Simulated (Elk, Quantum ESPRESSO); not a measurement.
Equation of state of hcp Be (space group 194): energy against volume (Elk, LDA)

```xyz
2
Lattice="2.2009 0.0000 0.0000 -1.1005 1.9061 0.0000 0.0000 0.0000 3.4408" Properties=species:S:1:pos:R:3 pbc="T T T"
Be     1.1005     0.6354     2.5806
Be     0.0000     1.2707     0.8602
```

Level of theory: LDA (PW92), all-electron FP-LAPW, Elk's shipped species files, APW+lo basis with extra local orbitals (Elk 10.2.4). Settings: xctype = 3; rgkmax = 8.55; stype = 3; swidth = 0.00183747 Ha; ngridk = 30 30 17; gmaxvr = 16 1/bohr; nxlo = 2; lorbcnd = true; lmaxi = 3; sphere radii = {Be: 1.8} bohr. The cell above is the first row's. The rows scale it uniformly. In all rows fractional positions and the k mesh are held. E is the free energy at the stated smearing, counted from the lowest row.

```
V (Å^3/atom)  E (meV/atom)
------------  ------------
7.217                 6.50
7.374                 1.76
7.531                 0.00
7.688                 0.95
7.845                 4.37
8.002                10.06
8.159                17.82
8.315                27.49
8.472                    ?
```

**Question.** Using the third-order Birch-Murnaghan form, a cubic in V^(-2/3), estimate the missing E at V = 8.472 from the other rows, showing the fit.

**Answer.** With u = V^(-2/3) - 0.255, the rows have u = 0.012770, 0.008956, 0.005274, 0.001719, -0.001718, -0.005042, -0.008259, -0.011354. Least squares gives E = 2.339 - 994.58·u + 105501·u² - 167898·u³. Residuals (row less fit): 0.007, -0.013, -0.003, 0.010, 0.010, 0.003, -0.024, 0.012; standard error 0.017 (degrees of freedom: 4). Its minimum lies at u = 0.004768, so V0 = (0.259768)^(-3/2) = 7.553. There d²E/du² = 206200 and d³E/du³ = -1007000, so B0 = (4/9) × 7.553^(-7/3) × 206200 × 0.160218 = 131 GPa (the last factor turns the table's units into GPa), and B0' = 4 + (2/3) × 0.259768 × (-1007000)/206200 = 3.2. At the withheld row, u = -0.014374, so E = 2.339 - 994.58 × (-0.014374) + 105501 × (-0.014374)² - 167898 × (-0.014374)³ = 38.931 meV/atom. The calculation gives 38.89 meV/atom, 0.041 meV/atom below the prediction (0.1 % of the range of E in the table). The row lies outside the fitted rows, so this is an extrapolation. From the scatter of the fitted rows alone, a prediction at this place has a standard error of 0.042 meV/atom, so the miss is 1.0 times that.

Carrying the step between the two nearest rows on in a straight line would have given 37.22, off by 1.67; series whose last step already gives the withheld value aren't shown. The scan was laid around a cell of about the measured size, scaled by a guess for this functional; axis ratios and inner coordinates come from that cell. The runs keep the symmetry of the cell, so they don't test it for distortions. A plane-wave scan with another parametrisation of the LDA (PZ; Quantum ESPRESSO, GBRV) gives V0 = 7.57 Å^3/atom and B0 = 131 GPa; a Birch-Murnaghan fit to all rows here lies -0.2 % from it in V0 and 0 % in B0; the two differ in basis, in the LDA's parametrisation and in the treatment of the core (pseudopotentials against all electrons). Values depend on the basis (sphere radii, cutoffs, local orbitals), which need not be converged. The shape of the cell and the inner coordinates aren't relaxed, so V0 and B0 belong to this uniform scaling; a relaxed crystal lies no higher in energy and is usually softer. Sphere radii are the same in all rows. Cutoffs and mesh are single choices, not tested for convergence of this quantity. Series with a scatter that would blur these digits, or in which a gap closes, are not shown. Nor are scans whose minimum lies at an end fitted in this form.
